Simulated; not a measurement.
A self-consistent single point of Ta3Re (I4mm, 4 atoms in the cell) with the unnamed code.

Level of theory: PBEsol, harder PAW files (source: dft) made with PBE (plane waves; the unnamed code).

The change in words: lattice scaled by 0.98; basis.ecutwfc: 30.9 Ry → 22.8 Ry; hamiltonian.pseudopotentials: {kind: paw} (the program's default PAW files) → {kind: paw, source: dft}. Reference geometry:
```xyz
4
Lattice="0.0000 3.2537 3.2537 3.2537 0.0000 3.2537 3.2537 3.2537 0.0000" Properties=species:S:1:pos:R:3 pbc="T T T"
Ta     1.6269     1.6269     1.6269
Ta     4.8806     4.8806     4.8806
Ta     3.2537     3.2537     3.3037
Re     0.0000     0.0000     0.0000
```

Reference input (self-consistent single point, DFT, PBEsol, plane waves, default PAW files made with PBE): basis.ecutwfc = 30.9 Ry; kpoints.mp_grid.grid = 7 7 7; hamiltonian.xc = pbesol; hamiltonian.pseudopotentials = {kind: paw} (the program's default PAW files); scf.occupations.method = fermi_dirac; scf.occupations.width = 0.0073 Ry. This run's input differs from it in these lines:

Unnamed-code input:
```diff
@@ -2,5 +2,5 @@
   lattice:
-    - [0.000000, 3.253703, 3.253703]
-    - [3.253703, 0.000000, 3.253703]
-    - [3.253703, 3.253703, 0.000000]
+    - [0.000000, 3.188629, 3.188629]
+    - [3.188629, 0.000000, 3.188629]
+    - [3.188629, 3.188629, 0.000000]
   atoms:
@@ -11,3 +11,3 @@
 basis:
-  ecutwfc: 30.9 Ry
+  ecutwfc: 22.8 Ry
 kpoints:
@@ -16,3 +16,3 @@
   xc: pbesol
-  pseudopotentials: { kind: paw }
+  pseudopotentials: { kind: paw, source: dft }
 scf:
```

Output (repeated stretches shortened):

```
SCF iter   1: F=—  HF=-68868.212870 eV  |F-HF|=—  |Δ(HF+E_count)|=         —  Δρ=1.34e-1  dr2=2.34e1  ethr=3.10e-3  ⟨swp⟩=4.0  Hψ=7399  notcnv=0  defer=3
all-band conjugate gradients solve this SCF's bands
preconditioner: auto → Kerker (q_TF=auto, 2.980 Å⁻¹)
SCF iter   2: F=—  HF=-68864.418447 eV  |F-HF|=—  |Δ(HF+E_count)|=    3.79e0  Δρ=7.41e-2  dr2=7.22e0  ethr=3.10e-3  ⟨swp⟩=2.0  Hψ=5615  notcnv=0  defer=67
   [... lines left out ...]
SCF iter   7: F=—  HF=-68863.308170 eV  |F-HF|=—  |Δ(HF+E_count)|=   5.73e-5  Δρ=2.14e-4  dr2=6.37e-5  ethr=4.32e-7  ⟨swp⟩=2.0  Hψ=3154  notcnv=0  defer=67
SCF iter   8: F=—  HF=-68863.308148 eV  |F-HF|=—  |Δ(HF+E_count)|=   2.18e-5  Δρ=3.42e-5  dr2=1.32e-6  ethr=5.79e-8  ⟨swp⟩=2.0  Hψ=2864  notcnv=0  defer=67
SCF iter   9: F=—  HF=-68863.308148 eV  |F-HF|=—  |Δ(HF+E_count)|=   2.58e-7  Δρ=1.52e-5  dr2=1.71e-7  ethr=1.20e-9  ⟨swp⟩=2.0  Hψ=4658  notcnv=0  defer=67
SCF iter  10: F=-68863.308147 eV  HF=-68863.308147 eV  |F-HF|=2.58e-8  |Δ(HF+E_count)|=   6.00e-8  Δρ=5.34e-6  dr2=2.32e-8  ethr=9.09e-11  ⟨swp⟩=9.3  Hψ=8406  notcnv=0
SCF 1 converged in 10 iterations: F = -68863.308147 eV  dr2 = 2.32e-8
Free energy (F): -68863.308147 eV
Internal energy: -68863.218152 eV  (E = F + TS)
E sigma→0 (E₀):  -68863.263150 eV
Entropy (-TS):   -0.089995 eV (-22.499 meV/atom)
Fermi energy:    25.364778 eV
--- Forces (eV/Å), atoms counted from 1 ---
  atom   1  Ta     0.00000000     0.00000000     0.30614053
  atom   2  Ta     0.00000000    -0.00000000     0.30614053
  atom   3  Ta     0.00000000     0.00000000    -0.79022047
  atom   4  Re     0.00000000     0.00000000     0.17795208
--- Stress (GPa, compression-positive) ---
        7.136097       0.000000      -0.000000
        0.000000       7.136097       0.000000
       -0.000000       0.000000       6.859561
  P = ⅓ Tr σ = 7.0439 GPa (70.439 kbar)
  The stress holds the Pulay correction. Without it, at fixed plane waves, as pw.x and ABINIT print it: P = -133.9173 GPa
```

The run converged in 10 iterations. Against the reference run the pressure goes from -8.34 to 7.04 GPa and the largest force goes from 0.734 to 0.790 eV/Å.

The starting cell comes from a database of computed structures (which also holds hypothetical and non-ambient phases and stackings), without a prior relaxation at this level. Its lattice was rescaled by up to half a per cent. One atom was moved a little off its site on purpose. For this run, on top of that: lattice scaled by 0.98. Spin polarisation is off. The unnamed code's pressure includes its estimate of the finite-basis (Pulay) stress. Without the estimate this run gives -133.92 GPa. The cutoff lies below the one recommended for these files.
